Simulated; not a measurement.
A self-consistent single point of CaAu₂ (Imma, 6 atoms in the cell) with the unnamed code.

Method of the run: PBEsol with spin-orbit coupling, PAW files made with PBE (plane waves; the unnamed code).

```
CELL_PARAMETERS angstrom
     -2.25473     3.48791     4.08744
      2.25473    -3.48791     4.08744
      2.25473     3.48791    -4.08744
ATOMIC_POSITIONS crystal
  Ca 0.70770 0.45770 0.25000
  Ca 0.29230 0.54230 0.75000
  Au 0.30065 0.83990 0.46075
  Au 0.69935 0.16010 0.53925
  Au 0.87915 0.83990 0.03925
  Au 0.12085 0.16010 0.96075
```

Reference input (self-consistent single point, DFT, PBEsol, plane waves, PAW files made with PBE): kpoints.mp_grid.grid = 5 5 5; hamiltonian.xc = pbesol; hamiltonian.pseudopotentials = {kind: paw} (the program's default PAW files); scf.occupations.method = gaussian; scf.occupations.width = 0.1 eV. This run's input differs from it in these lines:

Unnamed-code input:
```diff
@@ -16,3 +16,6 @@
   xc: pbesol
-  pseudopotentials: { paw: { folder: ./paw }, kind: paw }
+  pseudopotentials: { paw: { folder: ./paw }, kind: paw_fr }
+magnetization:
+  noncollinear: true
+  spin_orbit: true
 scf:
```

Log, with long lists cut:

```
SCF iter   1: F=—  HF=-55800.360235 eV  |F-HF|=—  |Δ(HF+E_count)|=         —  Δρ=3.23e-1  dr2=3.14e2  dr2_m=0.00e0 (ungated)  ethr=3.10e-3  |M|=0.00e0 ∫|m|=0.00e0 μB  |m|>n=0.0e0 m-floor=0.0e0 τ_xc=0.0e0  β_m=0.30  ⟨swp⟩=9.9  Hψ=8548  notcnv=0  defer=16
all-band conjugate gradients solve this SCF's bands
preconditioner: auto → Kerker (q_TF=auto, 2.599 Å⁻¹)
spin=Noncollinear: Kerker preconditioning applied to the charge; magnetization (m_x, m_y, m_z) channels mix plain (no charge-response kernel on spin).
   [... lines left out ...]
SCF iter  11: F=—  HF=-55774.223525 eV  |F-HF|=—  |Δ(HF+E_count)|=   2.09e-4  Δρ=5.41e-6  dr2=5.42e-8  dr2_m=0.00e0 (ungated)  ethr=1.04e-10  |M|=0.00e0 ∫|m|=0.00e0 μB  |m|>n=0.0e0 m-floor=0.0e0 τ_xc=0.0e0  β_m=1.00  ⟨swp⟩=12.5  Hψ=7917  notcnv=0
SCF iter  12: F=-55774.223525 eV  HF=-55774.223525 eV  |F-HF|=1.53e-9  |Δ(HF+E_count)|=   5.92e-9  Δρ=1.51e-6  dr2=4.42e-9  dr2_m=0.00e0 (ungated)  ethr=5.65e-11  |M|=0.00e0 ∫|m|=0.00e0 μB  |m|>n=0.0e0 m-floor=0.0e0 τ_xc=0.0e0  ⟨swp⟩=2.0  Hψ=3881  notcnv=0
SCF 1 converged in 12 iterations: F = -55774.223525 eV  dr2 = 4.42e-9
Magnetization: |M| = 0.0000 μB,  M = (+0.0000, +0.0000, +0.0000) μB
Absolute magnetization: 0.0000 μB (∫|m|)
  site 0: m = (+0.0000, +0.0000, +0.0000) μB, |m| = 0.0000 μB  (R = 1.30 Å)
  site 1: m = (+0.0000, +0.0000, +0.0000) μB, |m| = 0.0000 μB  (R = 1.30 Å)
  site 2: m = (+0.0000, +0.0000, +0.0000) μB, |m| = 0.0000 μB  (R = 1.10 Å)
  site 3: m = (+0.0000, +0.0000, +0.0000) μB, |m| = 0.0000 μB  (R = 1.10 Å)
  site 4: m = (+0.0000, +0.0000, +0.0000) μB, |m| = 0.0000 μB  (R = 1.10 Å)
  site 5: m = (+0.0000, +0.0000, +0.0000) μB, |m| = 0.0000 μB  (R = 1.10 Å)
Free energy (F): -55774.223525 eV
Internal energy: -55774.211748 eV  (E = F + TS)
E sigma→0 (E₀):  -55774.217636 eV
Entropy (-TS):   -0.011777 eV (-1.963 meV/atom)
Fermi energy:    14.060479 eV
   [... lines left out ...]
  atom   6  Au    -0.00000000    -0.05579856     0.00840559
--- Stress (GPa, compression-positive) ---
        1.159213       0.000000       0.000000
        0.000000       0.470705      -0.000000
        0.000000      -0.000000      -0.001774
  P = ⅓ Tr σ = 0.5427 GPa (5.427 kbar)
  The stress holds the Pulay correction. Without it, at fixed plane waves, as pw.x and ABINIT print it: P = 0.3796 GPa
```

The run converged in 12 iterations. Against the reference run the pressure goes from 1.39 to 0.54 GPa and the largest force goes from 0.028 to 0.056 eV/Å.

The starting cell comes from a database of computed structures (which also holds hypothetical and non-ambient phases and stackings), without a prior relaxation at this level. Its lattice was rescaled by a random factor within 2.5 % of one. The unnamed code's pressure includes its estimate of the finite-basis (Pulay) stress.

Cost on one core of a shared machine: roughly 90 s.
